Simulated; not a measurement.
Given:

End structure of a W slab with (110) faces (9 atoms a cell, 9 planes), at the in-plane lattice given:

```xyz
9
Lattice="3.1600 0.0000 0.0000 1.5800 2.2345 0.0000 0.0000 0.0000 35.0000" Properties=species:S:1:pos:R:3 pbc="T T T"
W      0.0000     0.0000     7.9462
W      1.5800     0.0000    10.1346
W      0.0000     0.0000    12.4094
W      1.5800     0.0000    14.6726
W      0.0000     0.0000    16.9378
W      1.5800     0.0000    19.2030
W      0.0000     0.0000    21.4662
W      1.5800     0.0000    23.7411
W      0.0000     0.0000    25.9294
```

Set-up: 9 atoms; mesh 11x13x1; 0.1 eV smearing; dipole correction on; all atoms relaxed; start symmetry kept, larger cells not searched; no spin, no spin-orbit, no U.

Q: Estimate the work function of the top face that the program with PBE returns for this input.

A: 4.85 eV
